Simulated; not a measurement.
```yaml
crystal:
  lattice:
    - [3.89389, 0.00000, 0.00000]
    - [0.00000, 5.50491, 0.00000]
    - [0.00000, 0.00000, 26.15873]
  atoms:
    - { symbol: Ga, position: [0.00000, 0.02029, 0.00545] }
    - { symbol: P, position: [0.50000, 0.26799, 0.99989] }
    - { symbol: Ga, position: [0.50000, 0.50691, 0.07603] }
    - { symbol: P, position: [0.00000, 0.75830, 0.07739] }
    - { symbol: Ga, position: [0.00000, 0.00947, 0.15160] }
    - { symbol: P, position: [0.50000, 0.25974, 0.15114] }
    - { symbol: Ga, position: [0.50000, 0.50901, 0.22578] }
    - { symbol: P, position: [0.00000, 0.75900, 0.22578] }
    - { symbol: Ga, position: [0.00000, 0.00947, 0.29996] }
    - { symbol: P, position: [0.50000, 0.25974, 0.30042] }
    - { symbol: Ga, position: [0.50000, 0.50691, 0.37553] }
    - { symbol: P, position: [0.00000, 0.75830, 0.37417] }
    - { symbol: Ga, position: [0.00000, 0.02029, 0.44611] }
    - { symbol: P, position: [0.50000, 0.26799, 0.45167] }
    - { symbol: Be, position: [0.50000, 0.49124, 0.51952] }
    - { symbol: Se, position: [0.00000, 0.73306, 0.52207] }
    - { symbol: Be, position: [0.00000, 0.99254, 0.58933] }
    - { symbol: Se, position: [0.50000, 0.23660, 0.58859] }
    - { symbol: Be, position: [0.50000, 0.48998, 0.65719] }
    - { symbol: Se, position: [0.00000, 0.73649, 0.65740] }
    - { symbol: Be, position: [0.00000, 0.99015, 0.72578] }
    - { symbol: Se, position: [0.50000, 0.23658, 0.72578] }
    - { symbol: Be, position: [0.50000, 0.48998, 0.79437] }
    - { symbol: Se, position: [0.00000, 0.73649, 0.79416] }
    - { symbol: Be, position: [0.00000, 0.99254, 0.86223] }
    - { symbol: Se, position: [0.50000, 0.23660, 0.86297] }
    - { symbol: Be, position: [0.50000, 0.49124, 0.93204] }
    - { symbol: Se, position: [0.00000, 0.73306, 0.92949] }
```

Values marked by level come from PBE (plane waves to 420 eV, PAW); HSE06 (plane waves to 420 eV, PAW). Geometries and values that name no level are of the first. Spin–orbit coupling is left out; PBE gaps are too small against experiment. Its k-point mesh 6×5×1, Fermi–Dirac width 0.01 eV. HSE06 ran on meshes of its own (5×4×5, 5×4×6); its edges and gaps are taken over the mesh and over extra points off it, mostly where PBE has its edges.

Question: This cell holds two materials in layers. Name them, and give its gap and band alignment.

Answer: A (110) superlattice of 7 layers of GaP and 7 of BeSe (both in the zinc blende type), in-plane lattice that of GaP; the cell holds Ga7P7Be7Se7. Offsets are the edge of BeSe less that of GaP.
| Quantity | Value |
|---|---|
| strain of bulk BeSe held on this lattice, in plane and along the normal | +6.35 and +6.31 %, then -2.19 % |
| PBE gap of the superlattice over the mesh and listed points off it | 1.76 eV |
| valence offset, BeSe less GaP (PBE) | -0.50 eV |
| conduction offset, BeSe less GaP (PBE) | +0.39 eV |
| alignment (PBE) | type I (straddling) |
| valence offset, BeSe less GaP (HSE06 edges on the PBE line-up) | -0.63 eV |
| conduction offset, BeSe less GaP (HSE06 edges on the PBE line-up) | +0.33 eV |
| alignment (HSE06 edges on the PBE line-up) | type I (straddling) |
